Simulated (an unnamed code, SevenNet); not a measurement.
## LaNbO4 (I4₁/a, No. 88, 12 atoms in the cell; start COD 1536266; the formula has other measured phases): bulk modulus B0 by level of theory

No measured value is used here.

**Question.** Put these levels in order of the bulk modulus B0 that they give for LaNbO4 (I4₁/a, No. 88, 12 atoms in the cell; start COD 1536266; the formula has other measured phases), smallest first: LDA (unnamed code), PBEsol (unnamed code), SevenNet-l3i5.

**Answer.** SevenNet-l3i5 (104 GPa), PBEsol (115 GPa), LDA (121 GPa)

Unless a cell is named, each level is at its own relaxed cell (SevenNet-l3i5 14.52, LDA 13.38, PBEsol 13.82 Å³/atom).

SevenNet-l3i5, LDA, PBEsol: the relaxation could not lower the start's symmetry, so the cell can be a saddle point above a distorted one. LDA, PBEsol: the bulk modulus is −V dP/dV from two relaxed cells at ±2 % in volume. Each level is taken at its own relaxed cell. The unnamed code's density-functional and Hartree–Fock values are scalar-relativistic unless marked +SOC, with PAW data made under PBE.

Machine-learned potentials (SevenNet-l3i5) are trained on DFT data: a solid inside that data is no test of them.
